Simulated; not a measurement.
# The (101) surface of theta Al2O3 (a metastable polymorph) in its 1x1 cell (cut with top plane 2 Al, bottom plane 2 Al), relaxed from an ideal cut (the real face may reconstruct), the two Al of each outer plane 0.23 Å apart in height in the ideal cut (one of several cuts of this face), with 2 Al a cell over the bulk's ratio

All values below come from PBE (plane waves to 420 eV, PAW).

Model: 52-atom slab, Al22O30, 11.6 Å thick at the start, 9x2x1 mesh, Fermi-Dirac 0.025 eV, dipole correction, all atoms relaxed; symmetry of the start imposed; no spin (no spin-polarised run to compare, though such a face may carry moments), no spin-orbit, no U. The slab is metallic in this run: its bands overlap in energy at the Fermi level.

```json
{
 "work_function_of_the_top_face": "4.55 eV",
 "ionisation potential (bulk valence edge below the top vacuum level)": "7.31 eV",
 "energy_released_by_relaxation": "2.22 eV",
 "cost": "around 50 core-minutes (rough)"
}
```
